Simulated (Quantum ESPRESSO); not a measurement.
## Cost against accuracy: ecutwfc for SrHfO₃ (Pm-3m, 5 atoms in the cell)

```xyz
5
Lattice="4.1138 0.0000 0.0000 0.0000 4.1138 0.0000 0.0000 0.0000 4.1138" Properties=species:S:1:pos:R:3 pbc="T T T"
O      2.0569     0.0000     0.0000
O      0.0000     2.0569     0.0000
O      0.0000     0.0000     2.0569
Sr     2.0569     2.0569     2.0569
Hf     0.0000     0.0000     0.0000
```

Level of theory: PBEsol, PseudoDojo standard norm-conserving (PBESOL) pseudopotentials (plane waves; Quantum ESPRESSO).

Base settings: ecutwfc = 85 Ry; occupations = smearing; smearing = fermi-dirac; degauss = 0.0036749 Ry; potentials = {O: O.upf, Sr: Sr.upf, Hf: Hf.upf}; K_POINTS = automatic 8 8 8 0 0 0; conv_thr = 1e-11 Ry; mixing_beta = 0.5.

Misses are taken against the tightest run, 170 Ry, which need not be fully converged itself. The energy is the free energy per atom.

The count of work is k-points × plane waves × bands × iterations; it is no time, and leaves out set-up, grids and terms that scale otherwise. Core times come from one kind of shared machine and are given to one figure; runs under 30 s give none.

The starting cell comes from a database of published, mostly measured structures (it also holds non-ambient and calculated ones), without a prior relaxation at this level. Spin-orbit coupling is off.

The runs (ecutwfc): 34 Ry | 42 Ry | 51 Ry | 59 Ry | 68 Ry | 76 Ry | 85 Ry | 98 Ry | 110 Ry | 128 Ry | 149 Ry | 170 Ry.

Question: Which is the coarsest setting among those run that, with all tighter ones, holds the energy within 20 meV/atom of the reference, and what does it save?

Answer: 68 Ry, off by 15 meV/atom; it needs 0.24 of the reference's count of work and about 0.2 of the reference's time.

Question: Which is the coarsest setting among those run that, with all tighter ones, holds the energy within 10 meV/atom of the reference, and what does it save?

Answer: 76 Ry, off by 2.2 meV/atom; it needs 0.28 of the reference's count of work and about 0.2 of the reference's time.

Question: What does the step from 59 Ry to 128 Ry buy?

Answer: It takes the miss in the energy from 88 to 0.11 meV/atom, for 3.3 times the count of work and roughly 4 times the time.

| ecutwfc | energy less reference (meV/atom) | pressure less reference (GPa) | gap on the mesh less reference (eV) | count of work / reference | core time / reference (rough) |
|---|---|---|---|---|---|
| 34 Ry | 3176.70 | -87.93 | -0.113 | 0.084 | – |
| 42 Ry | 1183.74 | -48.50 | 0.002 | 0.13 | – |
| 51 Ry | 334.19 | -19.93 | -0.005 | 0.18 | 0.2 |
| 59 Ry | 87.84 | -7.15 | 0.000 | 0.21 | 0.1 |
| 68 Ry | 14.78 | -1.68 | 0.000 | 0.24 | 0.2 |
| 76 Ry | 2.19 | -0.31 | 0.000 | 0.28 | 0.2 |
| 85 Ry | 0.42 | -0.02 | 0.000 | 0.35 | 0.2 |
| 98 Ry | 0.27 | 0.00 | 0.000 | 0.44 | 0.4 |
| 110 Ry | 0.21 | 0.00 | 0.000 | 0.48 | 0.4 |
| 128 Ry | 0.11 | 0.00 | 0.000 | 0.70 | 0.5 |
| 149 Ry | 0.03 | 0.00 | 0.000 | 0.94 | 0.9 |
| 170 Ry | 0.00 | 0.00 | 0.000 | 1.0 | 1 |
